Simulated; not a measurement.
Base system: AlP in the zinc blende structure (space group F-43m, No. 216; a = 5.479 Å). Axes: x, y, z lie along the cube axes.

All numbers come from r2SCAN (PAW; 500 eV plane waves; no spin-orbit coupling).

A first run, uniaxial strain ε_xx = −0.62 %, gives secant values C11 ≈ 140 GPa and C12 ≈ 69 GPa from its stress. A second run applies biaxial strain +2.49 %, plane normal [001], relaxed out of plane.

Question: What does linear elasticity predict for −ε⊥/ε∥ in the second run, and what does the run give?

Answer: Linear elasticity: 2 C12/C11 = 0.99. The run gives 1.01; any difference comes from nonlinear terms at these strains and numerical noise.

Stability against distortions was not tested.
